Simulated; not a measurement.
Troubleshooting the program: a failed run on V₄Ir (Fmmm, 5 atoms in the cell). The aim is a self-consistent single point with DFT, PBEsol, plane waves, PAW files made with PBE.

Cell that was meant: a = 10.5398 Å, b = 10.4161 Å, c = 2.6742 Å, α = 85.31°, β = 80.05°, γ = 14.65°.

Part of the input:

Input:
```yaml
  xc: pbesol
  pseudopotentials: { paw: { folder: ./paw }, kind: paw }
scf:
  occupations: { method: fixed }
output:
  forces: true
  eigenvalues: true
```

Output (repeated stretches shortened):

```
Error: inconsistent input (scf.occupations.method, magnetization): a σ = 0 step fill (method: fixed, or a smearing width below the step floor) cannot realise an odd electron count (69) without a locked total moment — the per-k integer fill puts the same N_el/2 bands in each spin channel; set magnetization.spin_polarized: true with magnetization.spin_locking.lock_magnetization: hard and an odd magnetization.initial_magnetization (the unpaired electron then fills one channel), or use a smearing method with a finite width, such as fermi_dirac
```

Problem. From the messages shown, name the fault and mend the input.

Solution. The fault is an odd electron count with paired, fixed occupations; here the program stops on it instead of giving results. To fix it, use a smearing (the natural choice for a metal), or two spin channels with the total moment locked at an odd value. The program stopped before any SCF iteration.

The sound input it was made from differs as follows (other fixes are possible):
```diff
-  occupations: { method: fixed }
+  occupations: { method: fermi_dirac, width: 0.136 }
```

With that input, the run converged in 11 iterations: free energy E − TS (on the zero of these files) -23342.4358 eV; Fermi level (on the code's own zero) 18.23 eV; pressure -8.12 GPa; largest force (vector length) 0.111 eV/Å (DFT, PBEsol, plane waves, PAW files made with PBE).

On the sound input: the starting cell comes from a database of computed structures (which also holds hypothetical and non-ambient phases and stackings), without a prior relaxation at this level. Spin polarisation is off. With a pressure of about -8 GPa the cell is away from its equilibrium volume at this level. The program's pressure includes its estimate of the finite-basis (Pulay) stress.
